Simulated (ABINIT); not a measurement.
Checking a run of ABINIT on As2Pt (Pa-3, 12 atoms in the cell). The aim is a self-consistent single point with DFT, PBE, plane waves, PAW (JTH v2.0 PBE PAW).

Cell that was meant: a = 6.0084 Å, b = 6.0084 Å, c = 6.0084 Å, α = 90.00°, β = 90.00°, γ = 90.00°.

Part of the input:

```
# As9Pt4, JTH v2.0 PBE PAW
pp_dirpath "./"
pseudos "As.GGA_PBE-JTH.xml, Pt.GGA_PBE-JTH.xml"
acell 11.3541359609 11.3541359609 11.3541359609
[...]
         1.0000000000    0.0000000000    0.0000000000
         0.0000000000    1.0000000000    0.0000000000
         0.0000000000    0.0000000000    1.0000000000
natom 13
ntypat 2
znucl 33 78
typat 1 1 1 1 1 1 1 1 2 2 2 2 1
xred
         0.3840900000    0.3840900000    0.3840900000
         0.6159100000    0.6159100000    0.6159100000
[...]
         0.5000000000    0.0000000000    0.5000000000
         0.5000000000    0.5000000000    0.0000000000
         0.0000000000    0.5000000000    0.5000000000
         0.1179850000    0.6230920000    0.8804340000
ecut 21 Ha
pawecutdg 42 Ha
pawovlp -1
pawxcdev 0
ixc 11
occopt 3
tsmear 0.00367493
nband 108
kptopt 1
ngkpt 3 3 3
nshiftk 1
```

Output, abridged:

```
 Symmetries : space group P1 (#  1); Bravais aP (primitive triclinic)

 -outvars: echo values of preprocessed input variables --------
   [... lines left out ...]

 Coarse grid specifications (used for wave-functions):

 getcut: wavevector=  0.0000  0.0000  0.0000  ngfft=  48  48  48
         ecut(hartree)=     21.000   => boxcut(ratio)=   2.04933

 Fine grid specifications (used for densities):

 getcut: wavevector=  0.0000  0.0000  0.0000  ngfft=  72  72  72
         ecut(hartree)=     42.000   => boxcut(ratio)=   2.17365

   5.92350386E+04                                ecore*ucvol(ha*bohr**3)

_setup2: Arith. and geom. avg. npw (full set) are    6728.407    6728.396
--- !BeginCycle
solver: {iscf: 17, nstep: 80, nline: 4, wfoptalg: 10, }
tolerances: {tolvrs: 1.00E-11, }
...

     iter   Etot(hartree)      deltaE(h)  residm     nres2
 ETOT  1   1083.6800755785     1.084E+03 7.581E+02 1.191E+03
 ETOT  2   1041.7744340514    -4.191E+01 6.950E-01 7.878E+02
 ETOT  3   1046.0676422977     4.293E+00 1.092E+00 1.953E+02
 ETOT  4   1046.0753538654     7.712E-03 3.735E-02 7.175E+01
 ETOT  5   1046.3594957560     2.841E-01 6.649E-02 1.993E+01
   [... 29 lines left out ...]
 ETOT 35   1046.4522632141    -2.797E-11 1.012E-05 2.199E-10
 ETOT 36   1046.4522632141    -1.660E-11 1.482E-05 5.430E-11
 ETOT 37   1046.4522632141     5.002E-12 8.393E-06 2.949E-11
 ETOT 38   1046.4522632141    -5.002E-12 1.193E-05 5.136E-12
 At SCF step   38       nres2   =  5.14E-12 < tolvrs=  1.00E-11 =>converged.

 Cartesian components of stress tensor (hartree/bohr^3)
  sigma(1 1)= -1.02582829E-01  sigma(3 2)=  6.23717780E-01
  sigma(2 2)= -1.22562280E+00  sigma(3 1)=  1.80199106E-01
  sigma(3 3)= -3.17822788E-01  sigma(2 1)= -3.53993966E-01

 ----iterations are completed or convergence reached----

 reduced coordinates (array xred) for   13 atoms
       0.384090000000      0.384090000000      0.384090000000
       0.615910000000      0.615910000000      0.615910000000
       0.115910000000      0.615910000000      0.884090000000
       0.884090000000      0.384090000000      0.115910000000
       0.884090000000      0.115910000000      0.615910000000
   [... lines left out ...]
 Fermi (or HOMO) energy (hartree) =   0.33393   Average Vxc (hartree)=  -0.40656
 Fermi (or HOMO) energy (eV) =   9.08660   Average Vxc (eV)= -11.06300
   [... lines left out ...]
total_energy        :  1.04645226312329E+03
total_energy_eV     :  2.84754142230135E+04
...

-Cartesian components of stress tensor (GPa)         [Pressure=  1.6143E+04 GPa]
- sigma(1 1)= -3.01809051E+03  sigma(3 2)=  1.83504076E+04
- sigma(2 2)= -3.60590617E+04  sigma(3 1)=  5.30163983E+03
- sigma(3 3)= -9.35066767E+03  sigma(2 1)= -1.04148603E+04

 Calculation completed.
```

Task: Can these results be used? Check the input.

Result: The run is not sound. The fault is one atom entered twice. Two nuclei at or near one point give a huge ion-ion repulsion and overlapping cores, and the electron count is too high as well. To fix it, remove the duplicate atom. The run converged in 38 iterations without an error; against the sound input the pressure goes from 3.97 to 16140 GPa and the largest force goes from 0.093 to 1311000 eV/Å.

The sound input it was made from differs as follows (other fixes are possible):
```diff
-# As9Pt4, JTH v2.0 PBE PAW
+# As2Pt, JTH v2.0 PBE PAW
-natom 13
+natom 12
-typat 1 1 1 1 1 1 1 1 2 2 2 2 1
+typat 1 1 1 1 1 1 1 1 2 2 2 2
-         0.1179850000    0.6230920000    0.8804340000
-pawovlp -1
-nband 108
+nband 99
```

With that input, the run converged in 25 iterations: free energy E − TS -27735.64 eV; Fermi level (on the code's own zero) 7.82 eV; pressure 3.97 GPa; largest force (vector length) 0.093 eV/Å (DFT, PBE, plane waves, PAW (JTH v2.0 PBE PAW)).

On the sound input: the starting cell comes from a database of computed structures (which also holds hypothetical and non-ambient phases and stackings), without a prior relaxation at this level. Spin polarisation is off. With a pressure of about 4 GPa the cell is away from its equilibrium volume at this level. Without a gap this mesh is coarse (it stands for a supercell whose shortest vector is 18 Å).
